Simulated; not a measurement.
**The (10-11) surface of alpha quartz in its 1x1 cell (cut with top plane O, bottom plane O), outermost plane spacing 0.59 Å in the ideal cut**

All values below come from r2SCAN, at the PBE geometry (plane waves to 500 eV, PAW).

Slab: 36 atoms, O24Si12, 12.7 Å thick at the start; k 6x4x1, smearing 0.025 eV, dipole-corrected; single point; on the structure that PBE left under its start's symmetry; no spin, no spin-orbit, no U.

```
Property                                                                                             Value
-------------------------------------------------------------------  -------------------------------------
surface energy (mean of both faces)                                                              2.28 J/m²
ionisation potential (bulk valence edge below the top vacuum level)                                9.73 eV
electron affinity (the ionisation potential less the bulk band gap)                                3.41 eV
gap of the slab on its k-mesh                                                                      2.62 eV
highest filled level below the top vacuum level                                                    7.09 eV
cost                                                                 about 8 core-minutes (a rough figure)
```
